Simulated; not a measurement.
We consider CsCl-type FeTi, described by PBE (plane waves, PAW).

Settings: plane-wave cutoff 500 eV, no spin polarisation, scalar-relativistic PAW data made under PBE.

Computed at the level's own relaxed cell.

Problem. Give the computed volume per atom and equilibrium lattice constant a.

Solution. 
- volume per atom: 12.89 Å³/atom
- equilibrium lattice constant a: 2.954 Å

The computed numbers hold no vibrational or temperature effects.
